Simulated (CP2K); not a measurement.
Input and output of a self-consistent single point for AgGaS2 (I-42d, 8 atoms in the cell) (CP2K).

Computed with PBE, GPW, DZVP-MOLOPT-SR-GTH basis, GTH-PBE potentials (GTH_POTENTIALS) in CP2K.

The change in words: lattice scaled by 0.98. Reference geometry:
```yaml
crystal:
  lattice:
    - [6.71103, 0.00000, 0.00000]
    - [1.54635, 6.53044, 0.00000]
    - [-4.12869, -3.26522, 4.16295]
  atoms:
    - { symbol: Ga, position: [0.50000, 0.50000, 0.00000] }
    - { symbol: Ga, position: [0.25000, 0.75000, 0.50000] }
    - { symbol: Ag, position: [0.00000, 0.00000, 0.00000] }
    - { symbol: Ag, position: [0.75000, 0.25000, 0.50000] }
    - { symbol: S, position: [0.87500, 0.83500, 0.46000] }
    - { symbol: S, position: [0.16500, 0.62500, 0.04000] }
    - { symbol: S, position: [0.37500, 0.41500, 0.54000] }
    - { symbol: S, position: [0.58500, 0.12500, 0.96000] }
```

Reference input (self-consistent single point, DFT PBE, GPW, DZVP-MOLOPT-SR-GTH basis, GTH-PBE potentials (GTH_POTENTIALS)): CUTOFF = 600 Ry; REL_CUTOFF = 40 Ry; SMEAR/METHOD = FERMI_DIRAC; ELECTRONIC_TEMPERATURE = 232.09 K; KPOINTS/SCHEME = MONKHORST-PACK 4 4 4; GAMMA_CENTERED = T; XC_FUNCTIONAL = PBE; Ga/BASIS_SET = DZVP-MOLOPT-SR-GTH-q13; Ga/POTENTIAL = GTH-PBE-q13; Ag/BASIS_SET = DZVP-MOLOPT-SR-GTH-q11; Ag/POTENTIAL = GTH-PBE-q11; S/BASIS_SET = DZVP-MOLOPT-SR-GTH-q6. This run's input differs from it in these lines:

```diff
@@ -63,5 +63,5 @@
     &CELL
-      A 6.71102600 0.00000000 0.00000000
-      B 1.54635400 6.53044100 0.00000000
-      C -4.12869000 -3.26522100 4.16294700
+      A 6.57680600 0.00000000 0.00000000
+      B 1.51542700 6.39983300 0.00000000
+      C -4.04611700 -3.19991600 4.07968800
       PERIODIC XYZ
@@ -69,10 +69,10 @@
     &COORD
-      Ga       4.12869000     3.26522050     0.00000000
-      Ga       0.77317700     3.26522025     2.08147350
+      Ga       4.04611650     3.19991650     0.00000000
+      Ga       0.75771325     3.19991675     2.03984400
       Ag       0.00000000     0.00000000     0.00000000
-      Ag       3.35551300    -0.00000025     2.08147350
-      S        5.26415594     3.95091657     1.91495562
-      S        1.90864294     3.95091678     0.16651788
-      S        0.92887906     0.94691367     2.24799138
-      S        0.15570206    -2.31830703     3.99642912
+      Ag       3.28840275     0.00000025     2.03984400
+      S        5.15887298     3.87189920     1.87665648
+      S        1.87047019     3.87189899     0.16318752
+      S        0.91030128     0.92797605     2.20303152
+      S        0.15258757    -2.27194023     3.91650048
     &END COORD
```

The program printed (abridged):

```
 SCF WAVEFUNCTION OPTIMIZATION

  Step     Update method      Time    Convergence         Total energy    Change
     1 NoMix/Diag. 0.30E+00      -     1.31349759      -264.4606901592 -2.64E+02
     2 Broy./Diag. 0.30E+00      -     0.08952455      -264.3585072499  1.02E-01
     3 Broy./Diag. 0.30E+00      -     0.07469772      -264.2415897496  1.17E-01
     4 Broy./Diag. 0.30E+00      -     0.01635265      -264.2512599217 -9.67E-03
     5 Broy./Diag. 0.30E+00      -     0.00344980      -264.2633991173 -1.21E-02
     6 Broy./Diag. 0.30E+00      -     0.00187691      -264.2371792160  2.62E-02
   [... 2 lines left out ...]
     9 Broy./Diag. 0.30E+00      -     0.00011146      -264.2234372307 -2.39E-03
    10 Broy./Diag. 0.30E+00      -     0.00001224      -264.2236406911 -2.03E-04
    11 Broy./Diag. 0.30E+00      -     0.00001183      -264.2235066138  1.34E-04
    12 Broy./Diag. 0.30E+00      -     0.00000065      -264.2234926480  1.40E-05
  *** SCF run converged in    12 steps ***

  Overlap energy of the core charge distribution:               0.00000000429415
  Self energy of the core charge distribution:               -411.07261099881288
  Core Hamiltonian energy:                                    121.12703087774563
  Hartree energy:                                              66.89558053208977
  Exchange-correlation energy:                                -41.17349306326880
  Electronic entropic energy:                                  -0.00000000000005
  Fermi energy:                                                 0.16674038435833

  Total energy:                                              -264.22349264795224
  Total energy (extrapolated to T->0):                       -264.22349264795224

                     Mulliken Population Analysis

   [... lines left out ...]

 STRESS| Analytical stress tensor [bar]
 STRESS|                        x                   y                   z
 STRESS|      x        2.80571382253E+04   1.17526922976E+03  -6.84557013639E+01
 STRESS|      y        1.17526922976E+03   2.75008728956E+04  -5.41358778525E+01
 STRESS|      z       -6.84557013639E+01  -5.41358778525E+01   2.65513231509E+04
 STRESS| 1/3 Trace                                             2.73697780906E+04
```

The run converged in 12 iterations. Against the reference run the free energy goes up by 5.4 meV/atom, the pressure goes from -1.23 to 2.74 GPa, the largest force goes from 0.052 to 0.244 eV/Å and the gap on the mesh goes from 0.852 to 1.080 eV.

The starting cell has typed, rounded lattice constants, without a prior relaxation at this level. Its lattice was rescaled by a random factor within 2.5 % of one. For this run, on top of that: lattice scaled by 0.98. Values carry the incompleteness of an atom-centred basis.

Cost on one core of a shared machine: roughly 45 s.
